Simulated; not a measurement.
Start from PbS (space group Cmcm, No. 63; a = 4.1113 Å, b = 11.6263 Å, c = 4.2692 Å; a cell from a computed database, its experimental status unchecked; a molecular crystal). Axes: x, y, z lie along a, b, c of the conventional cell.

All numbers come from PBE-D3(BJ)/PAW, no spin-orbit coupling, earlier PAW set.

Now apply this change: tensor shear ε_xz = +1.69 % (engineering shear γ = 0.0338), atoms relaxed at fixed cell.

Question: Predict the stress tensor and what it implies for the stiffness.

Answer: Stress of the strained cell less that of the base (GPa, compression positive):
```
   0.19    0.00   -2.13
   0.00    0.00    0.00
  -2.13    0.00    0.21
```

Then −Δσ/γ with γ = 2ε = 0.0338 gives secant stiffness values (nonlinear terms included at this strain): C55 ≈ 63 GPa.

As a check, the harmonic strain energy −½ V₀ Δσ:ε is 5.7 meV/atom; the computed energy rise is 5.7 meV/atom.

Whether these cells are dynamically stable was not tested. The program warned that a D3 coordination switch lies within reach, so dispersion energies are less smooth here. This is not the structure that PbS has at room temperature and ambient pressure.
